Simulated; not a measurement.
**Response to strain in W**

Start from W in the bcc (W type) structure (space group Im-3m, No. 229; relaxed with 0.1 eV smearing).

```yaml
crystal:
  lattice:
    - [-1.59190, 1.59190, 1.59190]
    - [1.59190, -1.59190, 1.59190]
    - [1.59190, 1.59190, -1.59190]
  atoms:
    - { symbol: W, position: [0.00000, 0.00000, 0.00000] }
```

Strains are applied to the cell and any free atomic positions relax.

Method: PBE (PAW; 420 eV plane waves; no spin-orbit coupling).

Candidates:
(a) isotropic strain −0.50 %
(b) isotropic strain +1.50 %
(c) isotropic strain +2.00 %
(d) isotropic strain −2.50 %
(e) isotropic strain +3.00 %

Notes on the quantities. energy relative to the base: free energy F.

Order them by energy relative to the base, lowest first.

(a) isotropic strain −0.50 % (+3.5 meV/atom), (b) isotropic strain +1.50 % (+29 meV/atom), (c) isotropic strain +2.00 % (+52 meV/atom), (d) isotropic strain −2.50 % (+93 meV/atom), (e) isotropic strain +3.00 % (+112 meV/atom)

No phonon test of stability was made. The final runs are not spin-polarised.
